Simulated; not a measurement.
A structure of (PbSe)4/(PbTe)2 rock salt (110) superlattice on PbSe off equilibrium:

```xyz
12
Lattice="4.3973 0.0000 0.0000 0.0000 6.2146 0.0000 0.0000 0.0000 13.6133" Properties=species:S:1:pos:R:3 pbc="T T T"
Pb     0.0000     0.0000     0.0000
Se     0.0000     3.1073     0.0000
Pb     2.1987     3.1073     2.1987
Se     2.1987     0.0000     2.1987
Pb     0.0000     0.0000     4.3973
Se     0.0000     3.1073     4.3973
Pb     2.1987     3.1073     6.5960
Se     2.1987     0.0000     6.5960
Pb     0.0000     0.0000     8.9000
Te     0.0000     3.1073     8.9000
Pb     2.1987     3.1073    11.3093
Te     2.1987     0.0000    11.3093
```

The numbers are results of PBE (plane waves to 420 eV, PAW), not measurements. Spin–orbit coupling is left out. Its k-point mesh 7×5×3, Fermi–Dirac width 0.01 eV.

Task: What forces act on the atoms (eV/Å, in the order given), and what is the pressure?

Result: 
| atom | Fx | Fy | Fz |
|---|---|---|---|
| Pb1 | 0.000 | 0.000 | 0.342 |
| Se2 | 0.000 | 0.000 | -0.203 |
| Pb3 | 0.000 | 0.000 | -0.032 |
| Se4 | 0.000 | 0.000 | -0.004 |
| Pb5 | 0.000 | 0.000 | 0.032 |
| Se6 | 0.000 | 0.000 | 0.004 |
| Pb7 | 0.000 | 0.000 | -0.342 |
| Se8 | 0.000 | 0.000 | 0.203 |
| Pb9 | 0.000 | 0.000 | -0.282 |
| Te10 | 0.000 | 0.000 | 0.270 |
| Pb11 | 0.000 | 0.000 | 0.282 |
| Te12 | 0.000 | 0.000 | -0.270 |

Pressure: 1.35 GPa.
